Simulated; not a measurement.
Band offsets of CdS less BeTe at a (001) junction, both in the zinc blende type (CdS held in this type, which need not be the stable form) on the lattice of CdS, plain interfaces, from a 6/6 superlattice relaxed at PBE. Every level ran on that geometry; hybrids on coarser meshes.

Methods: PBE (plane waves to 420 eV, PAW); r2SCAN (plane waves to 500 eV, PAW); HSE06 (plane waves to 420 eV, PAW). Geometries and values that name no level are of the first. No spin–orbit coupling; with elements this heavy it can move edges by tenths of an eV. Its k-point mesh 6×6×1, Fermi–Dirac width 0.01 eV. HSE06 ran on meshes of its own (5×5×4, 4×4×1); its edges and gaps are taken over the mesh and over extra points off it, mostly where PBE has its edges.

```json
[
 {"level": "PBE", "valence offset (eV)": "-1.00", "conduction offset (eV)": "-1.56", "alignment": "type II"},
 {"level": "r2SCAN", "valence offset (eV)": "-1.10", "conduction offset (eV)": "-1.56", "alignment": "type II"},
 {"level": "HSE06 edges, PBE line-up", "valence offset (eV)": "[?]", "conduction offset (eV)": "[?]", "alignment": "[?]"},
 {"level": "HSE06", "valence offset (eV)": "[?]", "conduction offset (eV)": "[?]", "alignment": "–"}
]
```

Question: What belongs in the gaps?

Answer: 
- HSE06 edges, PBE line-up, valence offset (eV): -1.19
- HSE06 edges, PBE line-up, conduction offset (eV): -1.41
- HSE06 edges, PBE line-up, alignment: type II
- HSE06, valence offset (eV): -1.27
- HSE06, conduction offset (eV): -1.49

Against the last row, PBE's valence offset differs by +0.27 eV and its conduction offset by -0.07 eV (PBE less that row).
